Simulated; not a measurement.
**tetragonal ZrO2 (0 0 1) on alpha cristobalite (0 0 1), 1 Ba on Zr sites and one O taken out at each interface, 2 anions of the cut taken off so that formal charges cancel (film strained to the substrate, faces as cut)**

A periodic stack without vacuum, tetragonal ZrO2 (0 0 1) on alpha cristobalite (0 0 1), 1 Ba on Zr sites and one O taken out at each interface, 2 anions of the cut taken off so that formal charges cancel (film strained to the substrate, faces as cut): substrate slab Si8O14, film Ba2Zr8O20, surface cells [[0, 1], [-1, 0]] and [[-1, 1], [-1, -1]], film strained by -0.7 and -0.7 %, faces Si/Si and O/O as cut (like faces can put a slab off its formula).

The start was prepared with a machine-learned potential, and the result is one local minimum, with the in-plane cell held and forces under 0.04 eV/Å; the film can end far from its bulk form.

Calculation: PBE (plane waves to 420 eV, PAW). Scalar-relativistic, without spin–orbit coupling; the runs are not spin-polarised; PBE gaps are too small against experiment. Its k-point mesh 5×5×1, Fermi–Dirac width 0.05 eV.

The interface area is 25.9 Å² and the period is 28.44 Å. The gaps between the outermost planes at the two interfaces is 1.03 and 0.96 Å and the O–Si contacts across the interfaces within 1.22 times the sum of covalent radii is 4, mean 1.62 Å. The Ba–Si contacts across the interfaces within 1.22 times the sum of covalent radii is 4, mean 3.43 Å and the Ba–O contacts across the interfaces within 1.22 times the sum of covalent radii comes out as 3, mean 3.18 Å. The Si–Zr contacts across the interfaces within 1.22 times the sum of covalent radii is 1, mean 2.93 Å.

```yaml
crystal:
  lattice:
    - [5.08287, -0.00094, 0.04267]
    - [0.00062, 5.08636, 0.06248]
    - [-0.59739, 0.41405, 28.44592]
  atoms:
    - { symbol: Si, position: [0.18527, 0.45447, 0.14189] }
    - { symbol: Si, position: [0.70538, 0.98420, 0.01059] }
    - { symbol: Si, position: [0.68474, 0.47802, 0.07719] }
    - { symbol: Si, position: [0.20315, 0.94797, 0.20664] }
    - { symbol: O, position: [0.11881, 0.69932, 0.17529] }
    - { symbol: O, position: [0.41876, 0.53702, 0.10607] }
    - { symbol: O, position: [0.77401, 0.74506, 0.04907] }
    - { symbol: O, position: [0.91903, 0.37998, 0.11298] }
    - { symbol: O, position: [0.28128, 0.19972, 0.17335] }
    - { symbol: O, position: [0.63026, 0.25169, 0.03891] }
    - { symbol: Si, position: [0.21746, 0.41730, 0.40000] }
    - { symbol: Si, position: [0.70806, 0.94379, 0.27136] }
    - { symbol: Si, position: [0.71226, 0.43385, 0.33581] }
    - { symbol: Si, position: [0.22672, 0.90790, 0.46514] }
    - { symbol: O, position: [0.12255, 0.65933, 0.43284] }
    - { symbol: O, position: [0.46511, 0.51527, 0.36837] }
    - { symbol: O, position: [0.79492, 0.69109, 0.30427] }
    - { symbol: O, position: [0.96430, 0.33789, 0.36781] }
    - { symbol: O, position: [0.95684, 0.02966, 0.23914] }
    - { symbol: O, position: [0.31632, 0.15729, 0.43045] }
    - { symbol: O, position: [0.45657, 0.86337, 0.23906] }
    - { symbol: O, position: [0.62453, 0.19130, 0.30305] }
    - { symbol: Ba, position: [0.81272, 0.46785, 0.52606] }
    - { symbol: Zr, position: [0.27828, 0.93997, 0.56749] }
    - { symbol: Zr, position: [0.76631, 0.99736, 0.63863] }
    - { symbol: Zr, position: [0.21726, 0.48820, 0.65243] }
    - { symbol: O, position: [0.01322, 0.00931, 0.50255] }
    - { symbol: O, position: [0.49472, 0.70312, 0.61419] }
    - { symbol: O, position: [0.06271, 0.21325, 0.60341] }
    - { symbol: O, position: [0.44928, 0.79114, 0.50132] }
    - { symbol: O, position: [0.99688, 0.71385, 0.59857] }
    - { symbol: O, position: [0.57135, 0.17655, 0.57907] }
    - { symbol: Zr, position: [0.76646, 0.47709, 0.74597] }
    - { symbol: Zr, position: [0.23785, 0.98312, 0.73276] }
    - { symbol: Zr, position: [0.78483, 0.96968, 0.82596] }
    - { symbol: Zr, position: [0.22864, 0.46474, 0.83991] }
    - { symbol: O, position: [0.43399, 0.62648, 0.71400] }
    - { symbol: O, position: [0.95952, 0.23673, 0.69584] }
    - { symbol: O, position: [0.58297, 0.58124, 0.81291] }
    - { symbol: O, position: [0.06017, 0.22563, 0.78781] }
    - { symbol: O, position: [0.95650, 0.73678, 0.68952] }
    - { symbol: O, position: [0.43912, 0.14424, 0.67247] }
    - { symbol: O, position: [0.04015, 0.72218, 0.78224] }
    - { symbol: O, position: [0.58025, 0.10754, 0.76417] }
    - { symbol: Ba, position: [0.78688, 0.50705, 0.94446] }
    - { symbol: Zr, position: [0.22878, 0.02878, 0.91786] }
    - { symbol: O, position: [0.93525, 0.22451, 0.87592] }
    - { symbol: O, position: [0.33260, 0.41120, 0.91735] }
    - { symbol: O, position: [0.01510, 0.74543, 0.87607] }
    - { symbol: O, position: [0.44156, 0.04412, 0.85870] }
    - { symbol: O, position: [0.95574, 0.03509, 0.97689] }
    - { symbol: O, position: [0.47051, 0.90226, 0.97516] }
```
